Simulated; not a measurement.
Take MoTe2 in the 2H-MoS2 type structure (space group P6_3/mmc, No. 194; a = 3.497 Å, c = 13.697 Å; layered, stacked along the Cartesian z axis) as the base. Axes: x lies along a and z along c of the hexagonal cell.

Calculations: PBE-D3(BJ) (plane waves to 420 eV, PAW, no SOC), earlier PAW set.

Before the change:

| Item | Result |
|---|---|
| Shortest interatomic distance | 2.716 Å |
| Band gap | 0.60 eV |

Perturbation: the symmetric strain tensor [-0.0197 -0.0023 -0.0173; -0.0023 -0.0127 0.0044; -0.0173 0.0044 0.0041], atoms relaxed at fixed cell.

Question: Predict the new stress, shortest interatomic distance, largest internal atomic displacement, energy relative to the base and band gap.

Answer: The stress (xx, yy, zz, yz, xz, xy; compression positive) comes out as (3.28, 2.49, 0.51, -0.29, 1.09, 0.29) GPa; the shortest interatomic distance shrinks by 0.018 Å (2.716 Å → 2.698 Å); the largest internal atomic displacement amounts to 0.072 Å; the energy grows by 10 meV/atom; the band gap stays essentially unchanged (0.60 eV against 0.61 eV).

Spin-orbit coupling, missing from the scalar runs, can matter with Te. No phonon test of stability was made. The D3 term's C6 switches between coordination references near this geometry, which can add small steps to energies.

The program is a code for electronic structure.
